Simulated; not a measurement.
## How far PBE and PBEsol part for CsPbBr3, pressure 15 GPa

Base system: CsPbBr$_{3}$ in the cubic perovskite structure (space group Pm-3m, No. 221; a = 6.003 Å).

(Cell as relaxed with PBE.)

Levels (PAW, earlier PAW set): PBE (420 eV, no spin-orbit coupling); PBEsol (420 eV, without spin-orbit coupling).

Each level relaxes its own structure.

```json
[
 {"base": "volume per atom", "PBE": "43.26 Å³", "PBEsol": "40.50 Å³"},
 {"base": "lattice parameter a", "PBE": "11.344 bohr", "PBEsol": "11.097 bohr"},
 {"base": "band gap", "PBE": "1.79 eV", "PBEsol": "1.44 eV"}
]
```

The change: a hydrostatic pressure of 15 GPa.

```csv
quantity,PBE,PBEsol
band gap,zero,(withheld)
lattice parameter a,10.078 bohr,(withheld)
```

Task: Predict the PBEsol column.

Result: 
- band gap, PBEsol: zero
- lattice parameter a, PBEsol: 9.958 bohr

PBE's lattice parameter a lies 0.120 bohr above PBEsol's (1.2 %); the two agree on the band gap. Neither level is exact; PBEsol is the comparison here, not a measurement.

The mesh was chosen for an insulator and is coarse for the gapless case. With Pb present, leaving out spin-orbit coupling can change the band edges. Load acts through the strain it causes; cell and atoms are relaxed under it. Stability against distortions was not tested. No other phases were tried under pressure. The final runs are not spin-polarised. Many cubic perovskites are stable only at high temperature; tilts and polar distortions were not tested. This is not the structure that CsPbBr3 has at room temperature and ambient pressure. The zero or small gap of CsPbBr3 under pressure 15 GPa can change with the level of theory.
